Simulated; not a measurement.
Subject: the energy of configuration A over configuration B. The value is E(A) − E(B).

Cell A: a stack of composition Ni7C2 built on Ni (fcc, Fm-3m) (111), with 7 atoms on that crystal's sites, 9 atoms, hexagonal cell of 2.46 Å (5.2 Å²), symmetry P3m1, 14.2 Å thick under 16 Å of vacuum, in-plane vectors held at the crystal's, which may strain the added film; planes from bottom to top: Ni × 7 | C2, its two faces unlike (dipole correction applied); spin state with PBE: parallel moments, net moment 4.3 μB a cell, k-point mesh 21×21×1.
```yaml
crystal:
  lattice:
    - [2.46070, 0.00000, 0.00000]
    - [1.23035, 2.13102, 0.00000]
    - [0.00000, 0.00000, 30.13100]
  atoms:
    - { symbol: Ni, position: [0.00000, 0.00000, 0.26482] }
    - { symbol: Ni, position: [0.33333, 0.33333, 0.33142] }
    - { symbol: Ni, position: [0.66667, 0.66667, 0.39815] }
    - { symbol: Ni, position: [0.00000, 0.00000, 0.46487] }
    - { symbol: Ni, position: [0.33333, 0.33333, 0.53163] }
    - { symbol: Ni, position: [0.66667, 0.66667, 0.59812] }
    - { symbol: Ni, position: [0.00000, 0.00000, 0.66468] }
    - { symbol: C, position: [0.00000, 0.00000, 0.73698] }
    - { symbol: C, position: [0.33333, 0.33333, 0.73717] }
```

Cell B: a stack of composition Ni7C2 built on Ni (fcc, Fm-3m) (111), with 7 atoms on that crystal's sites, 9 atoms, hexagonal cell of 2.46 Å (5.2 Å²), symmetry P3m1, 15.1 Å thick under 16 Å of vacuum, in-plane vectors held at the crystal's, which may strain the added film; planes from bottom to top: Ni × 7 | C2, its two faces unlike (dipole correction applied); spin state with PBE: parallel moments, net moment 4.4 μB a cell, k-point mesh 21×21×1.
```
Ni7C2
1.0
    2.46070     0.00000     0.00000
    1.23035     2.13102     0.00000
    0.00000     0.00000    31.02076
Ni C
7 2
Direct
  0.00000   0.00000   0.25713
  0.33333   0.33333   0.32184
  0.66667   0.66667   0.38664
  0.00000   0.00000   0.45147
  0.33333   0.33333   0.51629
  0.66667   0.66667   0.58101
  0.00000   0.00000   0.64560
  0.00000   0.00000   0.74477
  0.33333   0.33333   0.74482
```

Computed with an electronic-structure code (plane waves, PAW), the program's default PAW set, cutoff 420 eV. The structures are at rest with PBE+D3(BJ), within the held lattices; other levels are single points on them. Neutral cells; Fermi-Dirac smearing of at most 0.10 eV in the solids, energies taken to zero width. The lattices are those relaxed with PBE+D3(BJ) or held as stated, so at other levels the solids can be strained, which adds to the spread. A dispersion term (D3(BJ), or D4 for r2SCAN) was computed beside these levels and is taken off wherever the name lacks it. Static lattices, no vibrational contributions. Cells are local rest points, mostly with their start's symmetry. Spin states are those reached from the starting moments, not proven ground states. Values are for these cell sizes. Cell A has symmetry P3m1 and got no random move, so less symmetric positions, which may lie lower, weren't tried. Cell B has symmetry P3m1 and got no random move, so less symmetric positions, which may lie lower, weren't tried.

Question: Give the value at the level PBE.

Answer: 0.07 eV for A less B, so B lies lower.

Question: List the value at the remaining levels and say how far they part.

Answer: 
```tsv
Method	value (eV)	less PBE
PBE+D3(BJ)	0.03	-0.04
```

The 0.04 eV between the levels is the dispersion term, which favours A, where the carbon layer lies closer to the nickel. B stays lower at both levels.

The program is a code for electronic structure.
